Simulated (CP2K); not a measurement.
Input and output of a self-consistent single point for BAs (R3m, 2 atoms in the cell) (CP2K).

Computed with PBE, GPW, DZVP-MOLOPT-SR-GTH basis, GTH-PBE potentials (GTH_POTENTIALS) (CP2K).

```
BAs
1.0
    3.36983     0.00000     0.00000
    1.68491     2.91836     0.00000
    1.68491     0.97279     2.75145
B As
1 1
Direct
  0.00606   0.00606   0.00606
  0.25000   0.25000   0.25000
```

Reference input (self-consistent single point, DFT PBE, GPW, DZVP-MOLOPT-SR-GTH basis, GTH-PBE potentials (GTH_POTENTIALS)): CUTOFF = 400 Ry; REL_CUTOFF = 50 Ry; SMEAR/METHOD = FERMI_DIRAC; ELECTRONIC_TEMPERATURE = 232.09 K; KPOINTS/SCHEME = MONKHORST-PACK 4 4 4; GAMMA_CENTERED = T; XC_FUNCTIONAL = PBE; B/BASIS_SET = DZVP-MOLOPT-SR-GTH-q3; B/POTENTIAL = GTH-PBE-q3; As/BASIS_SET = DZVP-MOLOPT-SR-GTH-q5; As/POTENTIAL = GTH-PBE-q5; METHOD = GPW. This run's input differs from it in these lines:

```diff
@@ -40,4 +40,3 @@
     &KPOINTS
-      SCHEME MONKHORST-PACK 4 4 4
-      GAMMA_CENTERED T
+      SCHEME MACDONALD 17 17 17 0.02941176471 0.02941176471 0.02941176471
     &END KPOINTS
```

Output (repeated stretches shortened):

```
 SCF WAVEFUNCTION OPTIMIZATION

  Step     Update method      Time    Convergence         Total energy    Change
     1 NoMix/Diag. 0.30E+00      -     1.09771773        -9.3287995363 -9.33E+00
     2 Broy./Diag. 0.30E+00      -     0.11741033        -8.9359811493  3.93E-01
     3 Broy./Diag. 0.30E+00      -     0.16567982        -9.0358102580 -9.98E-02
     4 Broy./Diag. 0.30E+00      -     0.01885489        -9.1077856696 -7.20E-02
     5 Broy./Diag. 0.30E+00      -     0.00489608        -9.1303267911 -2.25E-02
     6 Broy./Diag. 0.30E+00      -     0.00187195        -9.1409585159 -1.06E-02
     7 Broy./Diag. 0.30E+00      -     0.00007787        -9.1416816410 -7.23E-04
     8 Broy./Diag. 0.30E+00      -     0.00005196        -9.1419184109 -2.37E-04
     9 Broy./Diag. 0.30E+00      -     0.00000415        -9.1419699287 -5.15E-05
    10 Broy./Diag. 0.30E+00      -     0.00000113        -9.1419823295 -1.24E-05
    11 Broy./Diag. 0.30E+00      -     0.00000023        -9.1419834092 -1.08E-06
  *** SCF run converged in    11 steps ***

  Overlap energy of the core charge distribution:               0.00000009245439
  Self energy of the core charge distribution:                -19.62168858820840
  Core Hamiltonian energy:                                      5.12001339699030
  Hartree energy:                                               8.06422928171247
  Exchange-correlation energy:                                 -2.70453759218424
  Electronic entropic energy:                                  -0.00000000000000
  Fermi energy:                                                 0.28084150411894

  Total energy:                                                -9.14198340923548
  Total energy (extrapolated to T->0):                         -9.14198340923548

                     Mulliken Population Analysis

   [... lines left out ...]

 STRESS| Analytical stress tensor [bar]
 STRESS|                        x                   y                   z
 STRESS|      x        6.46434522240E+04   1.72313971661E+04   1.21844968036E+04
 STRESS|      y        1.72313971661E+04   4.47469356940E+04   7.03465471061E+03
 STRESS|      z        1.21844968036E+04   7.03465471061E+03   3.97729451886E+04
 STRESS| 1/3 Trace                                             4.97211110356E+04
```

The run converged in 11 iterations. Against the reference run the free energy drops by 90.9 meV/atom, the pressure goes from 5.56 to 4.97 GPa, the largest force goes from 0.971 to 0.936 eV/Å and the gap on the mesh goes from 1.172 to 1.103 eV.

The starting cell has typed, rounded lattice constants, without a prior relaxation at this level. Its lattice was rescaled by up to half a per cent. One atom was moved a little off its site on purpose. Values carry the incompleteness of an atom-centred basis. Another mesh or the band path of this cell gives a smaller gap, so this value is not converged in the mesh.

Cost on one core of a shared machine: roughly 3 min.
